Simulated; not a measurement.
# BeSe: response to strain

Consider BeSe in the zinc blende structure (space group F-43m, No. 216; a = 5.178 Å). Axes: x, y, z lie along the cube axes.

Strains are applied to the cell and any free atomic positions relax; under biaxial strain the out-of-plane vector relaxes too.

Method: PBE, no spin-orbit coupling.

| biaxial strain, plane normal [111], relaxed out of plane (%) | out-of-plane strain (%) |
|---|---|
| 0 | 0.00 |
| 0.42 | -0.15 |
| 0.83 | ? |
| 1.25 | -0.46 |
| 1.67 | -0.63 |
| 2.08 | -0.77 |
| 2.5 | -0.92 |

**Question.** Fit ε⊥ = −νε + γε² (strains in %) to the rows shown and predict the withheld row.

**Answer.** Least squares on the printed values gives ν = 0.37 (the biaxial Poisson response) and γ = 0.002 (largest residual 0.01 %); this predicts -0.31 %, and the run gives -0.31 %, in agreement.

No phonon test of stability was made.
